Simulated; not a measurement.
**SnSe2: response to strain**

Consider SnSe2 in the CdI2 type structure (space group P-3m1, No. 164; a = 3.840 Å, c = 6.006 Å; layered, stacked along the Cartesian z axis). Axes: x lies along a and z along c of the hexagonal cell.

Strains are applied to the cell and any free atomic positions relax; under biaxial strain the out-of-plane vector relaxes too; under stress the whole cell relaxes.

Calculations: PBE-D3(BJ)/PAW, without spin-orbit coupling.

Notes on the quantities. pressure: mean of the normal stresses, compression positive. Conduction-band minima given as k = (…) are the lowest points of a Γ-centred 10 × 10 × 6 mesh; the true minimum can lie between mesh points and somewhat lower, so small differences between gaps are uncertain.

| variant | band gap | gap character | pressure | volume per atom |
|---|---|---|---|---|
| base | 0.36 eV | indirect, K–Γ (79 % along) → k = (0, 0.400, 1/3) in the run's primitive reciprocal basis | 0.0 kbar | 25.57 Å³ |
| biaxial strain −0.83 %, plane normal [001], relaxed out of plane | 0.44 eV | (withheld) | (withheld) | 25.38 Å³ |
| isotropic strain +5.32 % | 0.27 eV | (withheld) | -42.6 kbar | 29.87 Å³ |
| uniaxial strain ε_zz = +0.94 % | 0.42 eV | indirect, K–Γ (79 % along) → k = (0, 0.400, 1/3) in the run's primitive reciprocal basis | -2.1 kbar | 25.81 Å³ |
| uniaxial stress, 0.5 GPa tension along z | (withheld) | indirect, K–Γ (79 % along) → k = (0, 0.400, 1/3) in the run's primitive reciprocal basis | – | 25.97 Å³ |
| tensor shear ε_yz = +1.84 % | 0.32 eV | indirect, Γ–C (21 % along) → k = (0.400, 0, -1/3) in the run's primitive reciprocal basis | 0.4 kbar | 25.56 Å³ |

### Question
Some entries are withheld; estimate them.

### Answer

- biaxial strain −0.83 %, plane normal [001], relaxed out of plane, gap character: indirect, K–Γ (79 % along) → k = (0, 0.400, 1/3) in the primitive reciprocal basis of the base's cell setting, the same minimum as in the base
- biaxial strain −0.83 %, plane normal [001], relaxed out of plane, pressure: 6.4 kbar
- isotropic strain +5.32 %, gap character: indirect, K–Γ (85 % along) → Γ
- uniaxial stress, 0.5 GPa tension along z, band gap: 0.51 eV

Beyond what the load breaks, stability against distortions was not tested. The zero or small gap of SnSe2 under isotropic strain +5.32 % can change with the level of theory. k-point labels follow each cell's own Brillouin zone.
